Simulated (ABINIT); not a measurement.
ABINIT 10.0.3, DFT, PBE, plane waves, JTH v2.0 PBE PAW: TaAs2 (from the phase in space group 12, mp-12561) (As4Ta2), 6 atoms. Basis and mesh were picked for this test and aren't claimed converged.

```json
{
  "cell": "4.99, 4.99, 7.80 Å; 117.8, 117.8, 40.1°",
  "task": "scf",
  "ecut": "15 Ha",
  "pawecutdg": "30 Ha",
  "nband": "48",
  "k mesh (ngkpt)": "4×4×2",
  "shiftk": "0×0×0",
  "nstep": "100",
  "tolvrs": "1e-09",
  "occopt": "7",
  "tsmear": "0.002 Ha",
  "prtwf": "0",
  "prtden": "0",
  "paral_kgb": "1",
  "ranks over k-points and spins (np_spkpt)": "2",
  "ranks over bands (npband)": "1",
  "ranks over FFT planes (npfft)": "1",
  "bands a rank in one block (bandpp)": "48",
  "wfoptalg": "114",
  "nline": "4 (default)",
  "kptopt": "1 (default)",
  "k-points after symmetry": "14",
  "bands": "48",
  "symmetry_operations": "4"
}
```

Settings of this run: diemac = 12, npulayit = 7, diemix = 0.2, iscf = 17, iprcel = 0, dielng = 1.07748; 2 ranks.

```
iteration  deltaE (Ha)     residm      nres2
---------  -----------  ---------  ---------
1           -5.735E+02  2.949E-04  5.060E+00
2            5.746E-03  7.718E-06  3.207E+00
3            6.983E-03  7.709E-06  2.275E-01
4            5.457E-04  8.950E-07  2.180E-02
5            4.615E-07  2.759E-07  8.012E-03
6            8.977E-06  5.302E-08  9.965E-04
7           -2.668E-06  1.116E-08  1.657E-04
8           -2.753E-06  9.344E-09  6.079E-05
9           -1.759E-06  7.737E-09  3.015E-05
10          -1.157E-06  8.176E-09  1.738E-05
11          -7.350E-07  6.097E-09  1.116E-05
12          -4.703E-07  9.465E-09  7.122E-06
13          -3.012E-07  2.511E-09  4.533E-06
14          -1.926E-07  6.564E-09  2.901E-06
15          -1.232E-07  1.588E-09  1.856E-06
16          -7.888E-08  4.800E-09  1.188E-06
17          -5.049E-08  9.016E-10  7.601E-07
18          -3.233E-08  7.020E-09  4.865E-07
19          -2.067E-08  6.510E-10  3.113E-07
20          -1.323E-08  2.904E-09  1.992E-07
21          -8.462E-09  4.745E-10  1.275E-07
22          -5.415E-09  3.576E-09  8.161E-08
23          -3.470E-09  4.644E-10  5.223E-08
24          -2.219E-09  1.485E-09  3.343E-08
25          -1.422E-09  4.350E-10  2.140E-08
26          -9.086E-10  8.215E-10  1.370E-08
27          -5.766E-10  2.495E-10  8.769E-09
28          -3.713E-10  4.272E-10  5.608E-09
29          -2.353E-10  2.473E-10  3.589E-09
30          -1.553E-10  2.953E-10  2.297E-09
31          -9.879E-11  3.428E-10  1.470E-09
32          -5.912E-11  2.126E-10  9.409E-10
```

It converged after 32 SCF iterations.

Problem. The cycle is slow. Which setting should be changed?

Solution. One answer among several that fit: diemix = 0.7 (default) (10 SCF iterations) or diemix = 1 (10 SCF iterations), all else kept. The first change moves the result by: energy under 0.001 meV/atom, forces (largest component) 0.0035 meV/Å, pressure under 0.001 GPa. Counts are of single runs.
